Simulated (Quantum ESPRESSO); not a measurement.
Worked example: self-consistent single point of a (001) slab of MoSi2 (cut from a parent of space group no. 139; 6 atoms in the cell) in Quantum ESPRESSO.

Method: PBE, PSlibrary PAW (PBE) pseudopotentials (plane waves; Quantum ESPRESSO).

```yaml
crystal:
  lattice:
    - [3.21000, 0.00000, 0.00000]
    - [0.00000, 3.21000, 0.00000]
    - [0.00000, 0.00000, 16.55470]
  atoms:
    - { symbol: Si, position: [0.50338, 0.49282, 0.29953] }
    - { symbol: Si, position: [0.96858, 0.99082, 0.38240] }
    - { symbol: Si, position: [0.00258, 0.99366, 0.54349] }
    - { symbol: Si, position: [0.50828, 0.49680, 0.61766] }
    - { symbol: Mo, position: [0.01665, 0.00870, 0.69876] }
    - { symbol: Mo, position: [0.50054, 0.51720, 0.46053] }
```

Reference input (self-consistent single point, DFT, PBE, plane waves, PSlibrary PAW (PBE) pseudopotentials): ecutwfc = 55 Ry; ecutrho = 330 Ry; occupations = smearing; smearing = marzari-vanderbilt; degauss = 0.019992 Ry; potentials = {Si: Si.pbe-n-kjpaw_psl.1.0.0.UPF, Mo: Mo.pbe-spn-kjpaw_psl.1.0.0.UPF}; K_POINTS = automatic 6 6 1 0 0 0; conv_thr = 1e-09 Ry; mixing_beta = 0.2. This run's input differs from it in these lines:

```diff
@@ -34,3 +34,3 @@
 K_POINTS automatic
-6 6 1  0 0 0
+16 16 1  0 0 0
 CELL_PARAMETERS angstrom
```

Log, with long lists cut:

```
     Self-consistent Calculation

     iteration #  1     ecut=    55.00 Ry     beta= 0.20

---- Real-time Memory Report at c_bands before calling an iterative solver
           515 MiB given to the printing process from OS
           487 MiB allocation reported by mallinfo(arena+hblkhd)
------------------

     negative rho (up, down):  9.857E-05 0.000E+00

     total energy              =    -914.26062594 Ry
     estimated scf accuracy    <       1.47356679 Ry

     iteration #  2     ecut=    55.00 Ry     beta= 0.20

---- Real-time Memory Report at c_bands before calling an iterative solver
   [... lines left out ...]
           874 MiB given to the printing process from OS
           540 MiB allocation reported by mallinfo(arena+hblkhd)
------------------

     negative rho (up, down):  1.324E-04 0.000E+00

     total energy              =    -914.60825097 Ry
     estimated scf accuracy    <          3.0E-09 Ry

     iteration # 22     ecut=    55.00 Ry     beta= 0.20

---- Real-time Memory Report at c_bands before calling an iterative solver
           874 MiB given to the printing process from OS
           540 MiB allocation reported by mallinfo(arena+hblkhd)
------------------

     negative rho (up, down):  1.326E-04 0.000E+00
     End of self-consistent calculation

     the Fermi energy is     5.1401 ev

!    total energy              =    -914.60825097 Ry
     estimated scf accuracy    <          9.0E-10 Ry
     smearing contrib. (-TS)   =       0.00086220 Ry
     internal energy E=F+TS    =    -914.60911317 Ry

      -> PAW hartree energy AE =     177.59615881 Ry
      -> PAW hartree energy PS =    -176.46764616 Ry
      -> PAW xc energy AE      =    -653.72541814 Ry
      -> PAW xc energy PS      =      55.54302921 Ry
      -> total E_H with PAW    =     523.50613551 Ry
      -> total E_XC with PAW   =    -661.82080595 Ry

     convergence has been achieved in  22 iterations

     negative rho (up, down):  1.326E-04 0.000E+00

     Forces acting on atoms (cartesian axes, Ry/au):

   [... lines left out ...]
     Total force =     0.101085     Total SCF correction =     0.000145
   [... lines left out ...]

     negative rho (up, down):  1.326E-04 0.000E+00
          total   stress  (Ry/bohr**3)                   (kbar)     P=      -37.01
  -0.00030535   0.00002378  -0.00007247          -44.92        3.50      -10.66
   0.00002378  -0.00030361  -0.00001924            3.50      -44.66       -2.83
  -0.00007247  -0.00001924  -0.00014590          -10.66       -2.83      -21.46

   JOB DONE.
```

The run converged in 22 iterations. Against the reference run the free energy goes down by 1.2 meV/atom and the largest force goes from 1.557 to 1.608 eV/Å.

The starting cell has typed, rounded lattice constants, without a prior relaxation at this level. The slab is cut from that crystal, and its faces are unrelaxed. Its atoms were displaced at random. Spin polarisation is off. The two faces of this cut differ, and no dipole correction was used. Forces in this geometry exceed 1 eV/Å.

Cost on one core of a shared machine: roughly 20 min.
